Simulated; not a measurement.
Troubleshooting the program: a failed run on Mg6VCd (P1, 8 atoms in the cell). The aim is a self-consistent single point with DFT, PBEsol, plane waves, PAW files made with PBE.

This input was run:

Input:
```yaml
# Mg6VCd
crystal:
  lattice:
    - [5.016600, 0.000000, 0.000000]
    - [0.000000, 3.137405, 5.424995]
    - [0.000000, -3.137405, 5.424995]
  atoms:
    - { symbol: Mg, position: [0.005187, 0.338837, 0.846839] }
    - { symbol: Mg, position: [-0.017596, 0.834140, 0.333702] }
    - { symbol: Mg, position: [-0.016591, 0.336794, 0.332303] }
    - { symbol: Mg, position: [0.513509, 0.133727, 0.692967] }
    - { symbol: Mg, position: [0.494824, 0.678081, 0.139672] }
    - { symbol: Mg, position: [0.489584, 0.154954, 0.173711] }
    - { symbol: V, position: [0.014384, 0.851740, 0.804825], spin: 2.0 }
    - { symbol: Cd, position: [0.516699, 0.671748, 0.676001] }
basis:
  ecutwfc: 30.9 Ry
kpoints:
  mp_grid:
    grid: [4, 3, 3]
hamiltonian:
  xc: pbesol
  pseudopotentials:
    paw: { folder: ./paw }
    kind: paw
magnetization:
  spin_polarized: true
scf:
  occupations:
    method: fixed
output:
  forces: true
  eigenvalues: true
  stress: true
```

Log, with long lists cut:

```
Error: inconsistent input (scf.occupations.method, magnetization): a σ = 0 step fill (method: fixed, or a smearing width below the step floor) cannot realise an odd electron count (93) without a locked total moment — the per-k integer fill puts the same N_el/2 bands in each spin channel; set magnetization.spin_polarized: true with magnetization.spin_locking.lock_magnetization: hard and an odd magnetization.initial_magnetization (the unpaired electron then fills one channel), or use a smearing method with a finite width, such as fermi_dirac
```

Problem. From the messages shown, name the fault and mend the input.

Solution. The fault is fixed occupations in a spin-polarised run with a free moment. Fixed occupations then put the same number of electrons in each spin channel, which an odd count (93) doesn't allow. To fix it, use a smearing, which suits this metal. Locking the total moment at an odd value would also get past this check, but would still fill the same number of bands at every k-point, which is wrong for a metal. The program stopped before any SCF iteration.

The sound input it was made from differs as follows (other fixes are possible):
```diff
-    method: fixed
+    method: cold
+    width: 0.0037 Ry
```

With that input, the run converged in 14 iterations: free energy E − TS (on the zero of these files) -22540.2737 eV; Fermi level (on the code's own zero) 7.61 eV; pressure -1.04 GPa; largest force (vector length) 0.676 eV/Å; size of the cell's spin moment 2.82 μB (DFT, PBEsol, plane waves, PAW files made with PBE).

On the sound input: the starting cell comes from a database of computed structures (which also holds hypothetical and non-ambient phases and stackings), without a prior relaxation at this level. Its atoms were displaced at random from the sites of space group no. 38. With one magnetic atom in the cell only a parallel order is possible. The program's pressure includes its estimate of the finite-basis (Pulay) stress. Without a gap this mesh is coarse (it stands for a supercell whose shortest vector is 19 Å).
